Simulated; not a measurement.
A computed series for ZnSnP2: response to strain

Take ZnSnP$_{2}$ in the chalcopyrite structure (space group I-42d, No. 122; a = 5.702 Å, c = 11.436 Å) as the base. Axes: x, y, z lie along a, b, c of the conventional cell.

Strains are applied to the cell and any free atomic positions relax; under biaxial strain the out-of-plane vector relaxes too.

Levels (PAW): PBE (420 eV, scalar-relativistic without spin-orbit coupling); r2SCAN (500 eV, no spin-orbit coupling).

The base cell above is that of PBE; each level relaxes its own structures.

Notes on the quantities. energy relative to the base: free energy F.

```json
[
 {"case": "biaxial strain −1.29 %, plane normal [001], relaxed out of plane", "energy relative to the base, PBE": "+2.5 meV/atom", "energy relative to the base, r2SCAN": "+2.8 meV/atom"},
 {"case": "biaxial strain +2.28 %, plane normal [001], relaxed out of plane", "energy relative to the base, PBE": "+7.3 meV/atom", "energy relative to the base, r2SCAN": "___"},
 {"case": "isotropic strain −5.63 %", "energy relative to the base, PBE": "+165 meV/atom", "energy relative to the base, r2SCAN": "+182 meV/atom"},
 {"case": "isotropic strain −4.99 %", "energy relative to the base, PBE": "+127 meV/atom", "energy relative to the base, r2SCAN": "___"},
 {"case": "isotropic strain −0.73 %", "energy relative to the base, PBE": "+2.3 meV/atom", "energy relative to the base, r2SCAN": "+2.6 meV/atom"},
 {"case": "isotropic strain +0.49 %", "energy relative to the base, PBE": "+1.0 meV/atom", "energy relative to the base, r2SCAN": "___"},
 {"case": "isotropic strain +0.78 %", "energy relative to the base, PBE": "+2.5 meV/atom", "energy relative to the base, r2SCAN": "+2.7 meV/atom"},
 {"case": "uniaxial strain ε_zz = +0.62 %", "energy relative to the base, PBE": "+0.3 meV/atom", "energy relative to the base, r2SCAN": "___"}
]
```

Problem. Some entries are withheld; estimate them.

Solution. 
- biaxial strain +2.28 %, plane normal [001], relaxed out of plane, energy relative to the base, r2SCAN: +7.9 meV/atom
- isotropic strain −4.99 %, energy relative to the base, r2SCAN: +139 meV/atom
- isotropic strain +0.49 %, energy relative to the base, r2SCAN: +1.1 meV/atom
- uniaxial strain ε_zz = +0.62 %, energy relative to the base, r2SCAN: +0.3 meV/atom

The two levels differ by at most about 16 meV/atom. Near ties aside, they put the cases in the same order.

Stability against distortions was not tested.
